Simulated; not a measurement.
Total g(r) from a molecular-dynamics run [in the run: mean pressure -0.9 GPa against a target of 0; one k-point, which a denser mesh shifts by 0.0 GPa in pressure and 0.06 eV/Å in forces]. Level of theory: PBE (plane waves, PAW).

```
r (Å) | g(r)
     1.02 |  0.00
     1.14 |  0.00
     1.26 |  0.00
     1.38 |  0.00
     1.50 |  0.00
     1.62 |  0.00
     1.74 | # 0.08
     1.86 | ######### 0.62
     1.98 | ###################### 1.58
     2.10 | ############################## 2.13
     2.22 | ########################### 1.89
     2.34 | ################### 1.32
     2.46 | ########## 0.69
     2.58 | ##### 0.37
     2.70 | ####### 0.49
     2.82 | ############## 1.00
     2.94 | ######################## 1.69
     3.06 | ############################ 1.97
     3.18 | ######################### 1.75
     3.30 | ################ 1.16
     3.42 | ########### 0.76
     3.54 | ######### 0.66
     3.66 | ########### 0.80
     3.78 | ############ 0.88
     3.90 | ########## 0.74
     4.02 | ######## 0.58
     4.14 | ####### 0.52
     4.26 | ######## 0.54
```

Problem. Which system gave this curve?
(A) Mo (bcc), crystal, 287 K, 6.9 GPa
(B) Mo (bcc), crystal, 297 K
(C) TiN (rock salt; ideal stoichiometry), crystal, 2390 K
(D) CoSi (B20 type), crystal, 292 K, 9.7 GPa

Solution. C, TiN (rock salt; ideal stoichiometry), crystal, 2390 K
